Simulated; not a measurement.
Consider PbS in the zinc blende structure (space group F-43m, No. 216; a = 6.543 Å; a hypothetical phase, not in the database extracts checked).

The values are results of PBEsol/PAW, scalar-relativistic without spin-orbit coupling, not measurements.

For the base:

```
Item                  Result
-------------------  -------
Lattice parameter a  6.543 Å
```

The change: cell and atoms relaxed at a pressure of 7.5 GPa.

**Question.** Estimate the effect on the hole mass and lattice parameter a.

**Answer.** The hole mass along [111] falls from 0.62 mₑ to 0.53 mₑ (band edge at W in both); the lattice parameter a shrinks by 0.306 Å (6.543 Å → 6.237 Å).

Spin-orbit coupling, missing from the scalar runs, can matter with Pb. The levels and masses belong to the bands next to the band gap. Load acts through the strain it causes; cell and atoms are relaxed under it. Masses are band curvatures over ±0.01 Å⁻¹ around the edge. Whether these cells are dynamically stable was not tested. Competing high-pressure phases were not computed.
